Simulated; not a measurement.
Consider a 64-atom cell of (Ga,In)P started in the zinc blende structure, site fractions Ga 0.750, In 0.250, short-range order 0.00 among the nearest mixed sites of the first mixed sublattice (0 is random, a negative value favours unlike neighbours), space group P1 at the end. Its start:

```xyz
64
Lattice="11.2062 -0.0024 -0.0003 -0.0024 11.2062 0.0011 -0.0003 0.0011 11.2061" Properties=species:S:1:pos:R:3 pbc="T T T"
In     5.6013     0.0005    -0.0042
In     8.4482     2.7420     0.0390
Ga     8.4792    -0.0203     2.8415
Ga    -0.0205     0.0330     0.0546
Ga     2.7624     2.7594     0.0067
In     5.5675     5.6219     0.0453
Ga     8.4096     8.4915     0.0787
Ga     2.7210     0.0265     2.8314
Ga     5.5752     2.8558     2.8682
Ga     8.3827     5.6301     2.9047
In     5.6025     0.0018     5.5917
Ga     8.4284     2.7902     5.5450
Ga     8.4174     0.0033     8.3817
In     0.0434     5.5617     0.0441
In     2.8087     8.4208     0.0267
Ga     0.0423     2.7622     2.8583
Ga     2.8161     5.5702     2.8875
Ga     5.6187     8.3508     2.8657
Ga     0.0180     0.0291     5.5824
Ga     2.7687     2.8172     5.5959
Ga     5.5696     5.5808     5.5814
Ga     8.4224     8.3948     5.5590
Ga     2.7908     0.0553     8.3488
Ga     5.5307     2.7828     8.3090
In     8.3914     5.5913     8.2997
Ga    -0.0367     8.4503     2.8635
Ga     0.0193     5.5841     5.5326
Ga     2.7938     8.3917     5.5475
Ga     0.0416     2.7587     8.3431
Ga     2.8101     5.5382     8.3135
Ga     5.6073     8.4297     8.3487
In     0.0203     8.4508     8.3400
P      6.9936     1.3886     1.6207
P      9.8025     4.1930     1.6247
P      9.8247     1.3918     4.2074
P      1.3847     1.4073     1.4190
P      4.0968     4.1171     1.4869
P      7.0885     7.0707     1.4966
P      9.8354     9.8304     1.4355
P      4.1057     1.4705     4.1457
P      7.0000     4.2038     4.2298
P      9.8228     7.0085     4.2236
P      7.0856     1.4770     7.0467
P      9.9036     4.1127     6.8889
P      9.8984     1.3243     9.7163
P      1.4063     7.0182     1.6186
P      4.2056     9.8135     1.6190
P      1.4047     4.1826     4.2049
P      4.1995     6.9913     4.2142
P      7.0808     9.7415     4.1332
P      1.4103     1.4006     6.9518
P      4.1941     4.1822     6.9372
P      6.9144     7.0829     6.8683
P      9.7278     9.8931     6.8820
P      4.1257     1.4699     9.7298
P      6.9234     4.1019     9.7393
P      9.7386     7.0699     9.8716
P      1.3837     9.8121     4.2257
P      1.4644     6.9246     6.8952
P      4.1018     9.7455     7.0439
P      1.4703     4.1169     9.7127
P      4.1752     7.0059     9.6248
P      7.0738     9.7416     9.7289
P      1.4036     9.9905     9.8178
```

The mixing enthalpy is taken against the end members in the zinc blende type, relaxed in the same cell and mesh.

These are PBE (plane waves to 420 eV, PAW) values and carry that method's errors. Spin–orbit coupling is left out; PBE gaps are too small against experiment. Its k-point mesh 2×2×2 shifted by 0.5, 0.5, 0.5, Fermi–Dirac width 0.01 eV.

```json
[
 {"end member": "GaP", "weight": "0.750", "volume per atom (Å³)": "20.88", "PBE gap (eV)": "1.57"},
 {"end member": "InP", "weight": "0.250", "volume per atom (Å³)": "26.46", "PBE gap (eV)": "0.44"}
]
```

Problem. Predict the alloy's volume, bond lengths, mixing enthalpy and gap.

Solution. 
- volume per atom: 22.18 Å³
- Ga–P bonds (within 1.22 times the sum of covalent radii): 2.400 Å on average, from 2.354 to 2.439 (96)
- In–P bonds (within 1.22 times the sum of covalent radii): 2.540 Å on average, from 2.518 to 2.564 (32)
- mixing enthalpy per site of the mixed sublattice: 35 meV
- departure of the mean lattice parameter from Vegard's line: under 0.15 %, inside the noise of the relaxations
- PBE gap over the mesh and listed points off it: 1.07 eV
